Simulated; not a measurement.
Structures of equal composition on the (111) surface of silicon (Si plane on top): (√3x√3)R30° Ga adatom at H3; (√3x√3)R30° Ga adatom at T4. The slabs share one bottom face, and each structure is named by its start. These are constructed structures in small cells; real faces may alloy, dewet or reconstruct in larger ones, and not all known structures of the face are among them. Slabs of about 13 Å, Fermi-Dirac smearing of 0.025 eV. Bottom of the slabs: H caps. Relaxed from the named starts with such symmetry as they have, on meshes of like density; energies extrapolated to zero smearing; spin only where a row says so; no spin-orbit coupling, no U. Brackets mark spin-polarised runs, whose order is one that fits the cell. Where a second, spin-polarised start was run, the lower counts.

Level of theory: HSE06, at the PBE geometry (plane waves to 420 eV, PAW).

**Question.** Order them by energy per 1x1 cell (lowest first) at the level HSE06, at the PBE geometry.

**Answer.** (√3x√3)R30° Ga adatom at T4 (0.000 eV, gap 1.10 eV on the mesh), (√3x√3)R30° Ga adatom at H3 (0.115 eV, gap 0.95 eV on the mesh)
